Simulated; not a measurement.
Results of HSE06 form with 50 % exact exchange (PAW) for SnS (F-43m, No. 216, 2 atoms in the cell; start mp-10013; another space group than a measured phase of this formula).

Run with plane-wave cutoff 460 eV, 8×8×8 k mesh, Fermi–Dirac smearing 0.01 eV, scalar-relativistic PAW data made under PBE.

Cell (relaxed with PBEsol):

```cif
data_S4Sn4
_chemical_formula_sum 'Sn4 S4'
_space_group_name_H-M_alt 'F-43m'
_space_group_IT_number 216
_space_group_name_Hall 'F -4 2 3'
_cell_length_a 6.41851
_cell_length_b 6.41851
_cell_length_c 6.41851
_cell_angle_alpha 90.000
_cell_angle_beta 90.000
_cell_angle_gamma 90.000
loop_
_atom_site_label
_atom_site_type_symbol
_atom_site_symmetry_multiplicity
_atom_site_Wyckoff_symbol
_atom_site_fract_x
_atom_site_fract_y
_atom_site_fract_z
_atom_site_occupancy
Sn1 Sn 4 a 0.00000 0.00000 0.00000 1
S1 S 4 d 0.75000 0.75000 0.75000 1
```
(The calculation used a cell of 2 atoms; values per cell refer to that cell.)

Q: Give the computed band gap, smallest direct gap on the k points sampled and direct gap at Γ.

A: 
* **band gap**: 0.78 eV (on the SCF k mesh)
* **smallest direct gap on the k points sampled**: 1.55 eV
* **direct gap at Γ**: 6.28 eV

Note: cell and atoms aren't relaxed at this level (pressure 1.0 GPa).

Spin–orbit coupling is not included.

Computed values are for the static lattice.

It cost very roughly 4 core-minutes of CPU time.

A start named mp-… is a Materials Project structure, which need not be a measured phase.
